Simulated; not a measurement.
A structure of fcc Pt (1 1 1) on polar orthorhombic Hf0.5Zr0.5O2, ordered (0 1 0), 2 La on Hf/Zr sites of the substrate and one O taken out at each interface (film strained to the substrate, faces as cut) off equilibrium:

```xyz
50
Lattice="5.1146 0.0000 -0.1838 0.0146 5.3085 0.0016 -1.3227 -1.3181 26.6787" Properties=species:S:1:pos:R:3 pbc="T T T"
La     0.4024     5.1847     1.8783
Zr     0.6043     2.5615     4.8995
O      1.2507     3.6476     3.3870
O      1.5379     1.0004     3.7420
O      1.8667     4.1879     5.9933
O      3.3316    -0.4844     2.0451
La     2.8536     2.5217     1.9441
Hf     3.0482     0.3297     4.8955
O      4.0684     1.7302     3.7616
O     -0.7677     4.0106     5.8442
O      5.1373     2.2504     1.0670
Zr     0.5843    -0.0886     7.3406
Zr     0.6947     2.5629    10.0136
O      1.3911     3.3699     8.2974
O      1.4024     0.7171     9.0209
O      2.0840     4.1460    10.9988
O      1.9162     1.4801     6.2648
Hf     3.1982     2.9449     7.2080
Hf     3.2841     0.2945     9.9627
O      3.9308     4.6343     8.2170
O      3.9398     1.9921     8.9439
O     -0.5435     4.0300    11.0249
O     -0.7186     1.3677     6.4646
Zr     0.8885    -0.1180    12.4982
La     0.8662     2.5792    15.4394
O      2.0234     3.6906    13.5532
O      1.6674     1.0115    13.9153
O      1.0419     4.8760    16.2138
O      2.0598     1.5450    11.2749
Hf     3.3474     2.9853    12.2330
La     3.3100    -0.1252    15.3143
O      4.5690     4.1916    13.4569
O     -1.3253     2.1063    15.5608
O     -0.5602     1.3305    11.6583
Pt     3.7310     3.5350    18.4763
Pt     3.7265     0.8924    18.5235
Pt     1.1736     2.2088    18.6394
Pt     1.1620    -0.4413    18.3438
Pt     0.1880     0.8844    20.9130
Pt     0.1777     3.5507    20.8723
Pt     2.6878    -0.4393    20.7235
Pt     2.7623     2.2138    20.8404
Pt     1.7977     3.5557    23.0988
Pt     1.8426     0.8914    23.1709
Pt     4.3764     2.2145    23.0857
Pt     4.3574    -0.4211    23.0546
Pt     3.5097     0.9221    25.6552
Pt     3.4532     3.5750    25.2763
Pt     0.9121    -0.4204    25.4607
Pt     0.9218     2.2462    25.4514
```

These are PBE (plane waves to 420 eV, PAW) values and carry that method's errors. Spin–orbit coupling is left out; the runs are not spin-polarised. Its k-point mesh 5×5×1, Fermi–Dirac width 0.05 eV.

What forces act on the atoms (eV/Å, in the order given), and what is the pressure?


```csv
atom,Fx,Fy,Fz
La1,-0.106,0.035,-0.124
Zr2,-0.043,-0.004,-0.504
O3,-0.202,-0.365,0.529
O4,-0.141,0.343,0.106
O5,-0.299,0.071,0.088
O6,0.094,-0.212,0.222
La7,-0.273,0.000,-0.163
Hf8,0.018,0.002,-0.022
O9,0.306,0.019,0.152
O10,0.254,-0.044,-0.014
O11,0.052,0.150,-0.643
Zr12,0.084,0.054,-0.037
Zr13,0.139,0.034,-0.006
O14,-0.258,0.006,0.236
O15,-0.267,0.034,-0.228
O16,-0.252,0.017,0.177
O17,-0.303,0.059,-0.106
Hf18,0.007,-0.038,-0.002
Hf19,0.058,-0.084,0.037
O20,0.193,0.052,-0.126
O21,0.250,0.049,0.075
O22,0.372,-0.098,-0.015
O23,0.412,-0.140,-0.001
Zr24,-0.039,-0.158,0.328
La25,0.105,-0.013,0.205
O26,-0.195,0.332,0.016
O27,-0.244,-0.284,-0.413
O28,-0.097,0.217,0.652
O29,-0.344,0.108,-0.030
Hf30,0.040,0.021,-0.101
La31,0.071,-0.116,0.029
O32,0.241,0.141,-0.105
O33,-0.090,-0.135,-0.156
O34,0.243,-0.065,0.055
Pt35,-0.089,-0.039,-0.223
Pt36,-0.114,0.031,-0.222
Pt37,-0.095,-0.022,-0.125
Pt38,-0.064,-0.087,-0.632
Pt39,0.171,-0.012,0.351
Pt40,0.138,0.075,0.204
Pt41,-0.159,0.011,0.273
Pt42,0.234,-0.008,0.414
Pt43,-0.171,0.038,-0.460
Pt44,0.312,0.024,0.062
Pt45,-0.140,-0.048,-0.184
Pt46,-0.144,-0.001,-0.357
Pt47,0.161,0.026,0.182
Pt48,0.011,-0.020,0.251
Pt49,0.106,0.059,0.196
Pt50,0.051,-0.013,0.159
```

Pressure: -0.91 GPa.
